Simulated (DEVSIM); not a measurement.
System: Schottky contact on n-type In0.49Ga0.51P, at 300 K.

| layer (left to right) | material | thickness (μm) | Nd (cm⁻³) | τn (s) | τp (s) |
|---|---|---|---|---|---|
| 1 | In0.49Ga0.51P | 19.0 | 2.8e16 | 8e-10 | 8e-10 |

Left contact: Schottky, work function 5.12 eV, emission velocity 7.1e6 cm/s. Right contact: ohmic. Voltage is applied to the left contact. Recombination: SRH at mid-gap, radiative. Mobility is μmin + (μ − μmin)/(1 + (N/Nref)^α).

Constants are typed, rounded textbook-type inputs, not results; the design itself was drawn at random and stands for no fabricated device. Values at 300 K.

| parameter | In0.49Ga0.51P |
|---|---|
| gap (eV) | 1.89 |
| affinity (eV) | 4 |
| permittivity | 11.8 |
| Nc (cm⁻³) | 9e17 |
| Nv (cm⁻³) | 1.3e19 |
| μn (cm²/Vs) | 1500 |
| μp (cm²/Vs) | 80 |
| μn,min | 400 |
| μp,min | 15 |
| Nref,n | 2e16 |
| Nref,p | 1.5e17 |
| αn | 0.7 |
| αp | 0.8 |
| B (cm³/s) | 1e-10 |

DEVSIM, 1D drift-diffusion, Boltzmann statistics, complete ionisation; no tunnelling, impact ionisation, image-force lowering or self-heating. Metal contacts follow the ideal Schottky-Mott rule: no Fermi-level pinning, no interface dipoles.

Question: Give the dark reverse current.

Answer: 
```json
[
 {"V (V)": "-0.20", "J (A/cm²)": "-2.7e-13"},
 {"V (V)": "-0.50", "J (A/cm²)": "-4.1e-13"},
 {"V (V)": "-1.00", "J (A/cm²)": "-6.1e-13"},
 {"V (V)": "-1.50", "J (A/cm²)": "-7.8e-13"},
 {"V (V)": "-2.00", "J (A/cm²)": "-9.3e-13"},
 {"V (V)": "-3.00", "J (A/cm²)": "-1.2e-12"},
 {"V (V)": "-4.00", "J (A/cm²)": "-1.4e-12"},
 {"V (V)": "-5.00", "J (A/cm²)": "-1.7e-12"},
 {"V (V)": "-6.50", "J (A/cm²)": "-1.9e-12"},
 {"V (V)": "-8.00", "J (A/cm²)": "-2.2e-12"},
 {"V (V)": "-10.00", "J (A/cm²)": "-2.5e-12"}
]
```
